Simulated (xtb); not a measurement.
xtb 6.7.1, GFN1-xTB: c1ccc([NH2+]c2ccccc2)cc1, charge +1, multiplicity 1, 25 atoms. The geometry is a generated start, not checked to be a minimum at this level.

| Item | Value |
|---|---|
| run flags | --grad |
| method | GFN1-xTB |
| --acc | 1 (default) |
| --etemp (K) | 300 (default) |
| basis functions | 76 |
| valence electrons | 64 |

```xyz
25

C      3.5766    -0.5626     0.5841
C      3.0426     0.6693     0.9287
C      1.8589     1.0987     0.3525
C      1.2230     0.2830    -0.5685
N     -0.0289     0.7481    -1.2030
C     -1.2491     0.3566    -0.4626
C     -1.7547     1.2069     0.5053
C     -2.9078     0.8455     1.1825
C     -3.5396    -0.3522     0.8891
C     -3.0172    -1.1986    -0.0754
C     -1.8636    -0.8477    -0.7582
C      1.7393    -0.9530    -0.9129
C      2.9247    -1.3735    -0.3301
H      4.5046    -0.8896     1.0239
H      3.5503     1.3022     1.6385
H      1.4466     2.0619     0.6130
H     -0.0818     0.3528    -2.1499
H     -0.0016     1.7737    -1.2687
H     -1.2676     2.1446     0.7253
H     -3.3150     1.5056     1.9317
H     -4.4445    -0.6236     1.4092
H     -3.5099    -2.1297    -0.3058
H     -1.4629    -1.5046    -1.5154
H      1.2383    -1.5828    -1.6330
H      3.3396    -2.3313    -0.6004
```

Charge 1 and multiplicity 1 are set for this test and not shown to be the ground state.

One run each on 1 thread. Values of broydamp tried: 0.02, 0.05, 0.1, 0.2, 0.4 (default), 0.6, 0.8, 1.

Problem. Which value of broydamp needs the fewest SCC iterations, and what happens away from it?

Solution. Fewest SCC iterations, within one of each other: 0.2 with 11, 0.4 (default) with 10, 0.6 with 10, 0.8 with 11. The count rises to 16 at 0.02. All converge to one solution.

| broydamp | SCC iterations | end |
|---|---|---|
| 0.02 | 16 | same solution |
| 0.05 | 14 | same solution |
| 0.1 | 12 | same solution |
| 0.2 | 11 | same solution |
| 0.4 (default) | 10 | same solution |
| 0.6 | 10 | same solution |
| 0.8 | 11 | same solution |
| 1 | 12 | same solution |
